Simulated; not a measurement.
Effect of uniaxial strain ε_zz = −1.20 % on SiO2

Base system: SiO2 in the rutile structure (space group P4_2/mnm, No. 136; a = 4.236 Å, c = 2.690 Å). Axes: x, y, z lie along a, b, c of the conventional cell.

Modification: the cell is compressed by 1.20 % along z with no lateral relaxation; the atoms relax in the strained cell.

Method: PBE (plane waves to 420 eV, PAW, without spin-orbit coupling). Settings: 8×8×12 k-points, 0.05 eV Fermi–Dirac smearing.

The volume per atom falls by 0.10 Å³ (8.05 Å³ → 7.95 Å³) and the space group stays P4_2/mnm (No. 136). The shortest interatomic distance drops by 0.012 Å (1.774 Å → 1.762 Å) and the energy grows by 2.6 meV/atom. The pressure (mean of the normal stresses, compression positive) grows by 4.338 GPa (0.01 GPa → 4.34 GPa) and the band gap increases by 0.26 eV (5.04 eV → 5.30 eV). The gap character stays direct at Γ and the width of the top valence band increases by 0.04 eV to 2.60 eV. The electron mass becomes 0.38 mₑ along z, 0.46 mₑ across (at Γ) (base: 0.36 mₑ along c, 0.45 mₑ across (at Γ)). The valence-band top at Γ (three highest levels, from the VBM) becomes 0.00, -0.87, -0.87 eV (base: 0.00, -0.85, -0.85 eV) and the stress (xx, yy, zz, yz, xz, xy; compression positive) amounts to (2.19, 2.19, 8.65, 0.00, 0.00, 0.00) GPa.

Cost of the whole job for the changed cell (relaxation, final SCF and bands): about 24 core-seconds (a rough figure).

Masses are band curvatures over ±0.01 Å⁻¹ around the edge. Whether these cells are dynamically stable was not tested.

The program is a quantum-chemistry and plane-wave code.
